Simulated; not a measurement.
CsPbF3: pressure series

The parent structure is CsPbF3 in the cubic perovskite structure (space group Pm-3m, No. 221; a = 4.814 Å).

Cell and atoms are relaxed at each pressure.

Levels (PAW): PBEsol (420 eV, spin-orbit coupling left out); HSE06 (420 eV, spin-orbit coupling left out).

Band gaps by level, all at the geometries relaxed with PBEsol:

```
case               PBEsol    HSE06
----------------  -------  -------
base              2.62 eV  3.75 eV
pressure −1 GPa   2.72 eV  3.87 eV
pressure 1.8 GPa  2.45 eV  3.55 eV
pressure 4.2 GPa  2.23 eV  3.31 eV
pressure 9 GPa    1.86 eV  2.89 eV
pressure 18 GPa   1.29 eV  2.24 eV
pressure 30 GPa   0.67 eV  1.55 eV
pressure 45 GPa      zero  0.83 eV
```

Single points use the geometry relaxed with PBEsol. HSE06 gaps are upper bounds (no full band path). Spin-orbit coupling, missing from the scalar runs, can matter with Pb. Load acts through the strain it causes; cell and atoms are relaxed under it. Stability against distortions was not tested. Competing high-pressure phases were not computed. All final runs are without spin polarisation. Many cubic perovskites are stable only at high temperature; tilts and polar distortions were not tested. Gaps under 0.05 eV, about the width of the smearing, are given as zero. The zero or small gap of CsPbF3 under pressure 45 GPa can change with the level of theory.
